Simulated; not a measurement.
The slab is Si(100) 2x1 dimer surface, one row of 4 dimers, 5 layers, bottom layer H-capped and fixed, every top atom capped by H; cell 7.7 x 15.3 Å; two neighbouring H replaced by OH; about 5 Å thick over the host's atoms, 24 atoms held; the lower dihydride is canted and the layers over it are shifted sideways by a few tenths of an Å, alike in all states. Computed with PBE-D3(BJ) (plane waves to 420 eV, PAW). Sampling: 2x1x1 k points. The slab states were run without spin polarisation. Results hold for this slab, coverage and mesh. Energies are static: no zero-point or thermal part. Each state was relaxed from one prepared geometry.

End state of this step: H2O attacks the fragment of AlH3 (once exchanged) and H2 forms. Atoms near the product:

```
atom    x (Å)   y (Å)   z (Å)
------  -----  ------  ------
H(30)   8.808   4.490   8.999
O(64)   8.308   8.270   9.049
H(65)   8.623   7.730   9.803
Al(a0)  6.597   9.133   9.530
H(a2)   9.193   6.578  11.255
H(a3)   6.771  10.475   8.682
O(b0)   6.789   8.999  11.246
H(b1)   8.620   7.000  11.513
H(b2)   7.245   9.685  11.749
```

Problem. What energy does it take to move H2 into the gas, one a cell, with the surface relaxed behind it, and what are its closest contacts before it leaves?

Solution. 0.13 eV. Its closest contacts to the rest of the cell: H(b1)...H(65) 1.86 Å, H(a2)...H(65) 1.94 Å, H(b1)...O(b0) 2.72 Å.

Here AlH3 is the monomer.
